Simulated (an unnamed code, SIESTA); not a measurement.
An unnamed-code input for a self-consistent single point of Si2W (P1, 3 atoms in the cell) (DFT, PBE with spin-orbit coupling, plane waves, PAW files):

Unnamed-code input:
```yaml
crystal:
  lattice:
    - [-1.60736500, 1.60736500, 3.90103000]
    - [1.60736500, -1.60736500, 3.90103000]
    - [1.60736500, 1.60736500, -3.90103000]
  atoms:
    - { symbol: Si, position: [0.33362500, 0.33915700, 0.00221800] }
    - { symbol: Si, position: [0.66593800, 0.66310700, -0.00380400] }
    - { symbol: W, position: [0.00043700, -0.00226500, 0.00158500] }
basis:
  ecutwfc: 30.9 Ry
kpoints:
  mp_grid: { grid: [7, 7, 9] }
hamiltonian:
  xc: pbe
  pseudopotentials: { paw: { folder: ./paw }, kind: paw_fr }
magnetization:
  noncollinear: true
  spin_orbit: true
scf:
  occupations: { method: fermi_dirac, width: 0.0073 Ry }
output:
  forces: true
  eigenvalues: true
  stress: true
```

Q: Give the SIESTA input for the same structure, mesh, smearing and functional.

A: One input that does it (others would too):

```
# files in the folder: Si.psml W.psml (PseudoDojo PBE fully relativistic)
SystemName  Si2W
SystemLabel si2w

NumberOfAtoms                3
NumberOfSpecies              2
%block ChemicalSpeciesLabel
  1 14 Si
  2 74 W
%endblock ChemicalSpeciesLabel
LatticeConstant              1.0 Ang
%block LatticeVectors
    -1.607365000    1.607365000    3.901030000
     1.607365000   -1.607365000    3.901030000
     1.607365000    1.607365000   -3.901030000
%endblock LatticeVectors
AtomicCoordinatesFormat      Ang
%block AtomicCoordinatesAndAtomicSpecies
     0.012457079   -0.005326808    2.615890281  1
    -0.010664867   -0.001563966    5.199483934  1
    -0.001795427    0.006890774   -0.013314215  2
%endblock AtomicCoordinatesAndAtomicSpecies

XC.functional                GGA
XC.authors                   PBE
PAO.BasisSize                DZP
PAO.EnergyShift              0.01 Ry
MeshCutoff                   350 Ry
%block kgrid.MonkhorstPack
    7   0   0  0.0
    0   7   0  0.0
    0   0   9  0.0
%endblock kgrid.MonkhorstPack
OccupationFunction           FD
ElectronicTemperature        1160.45 K
Spin                         spin-orbit
%block DM.InitSpin
  1 0.00 0.00 0.00
  2 0.00 0.00 0.00
  3 0.00 0.00 0.00
%endblock DM.InitSpin

MaxSCFIterations             150
SCF.Mixer.Method             Broyden
SCF.Mixer.Weight             0.25
SCF.Mixer.History            8
SCF.DM.Tolerance             1.0E-04
Diag.ParallelOverK           true
WriteForces                  true
```

Basis settings and potentials, where a program has them, do not carry over. This input uses DFT, GGA PBE with spin-orbit coupling, numerical atomic orbitals DZP, PseudoDojo PBE fully relativistic norm-conserving potentials (rewritten from UPF to PSML). The width in Ry is rounded to four decimals.

The starting cell comes from a database of computed structures (which also holds hypothetical and non-ambient phases and stackings), without a prior relaxation at this level. Its atoms were displaced at random from the sites of space group no. 139.
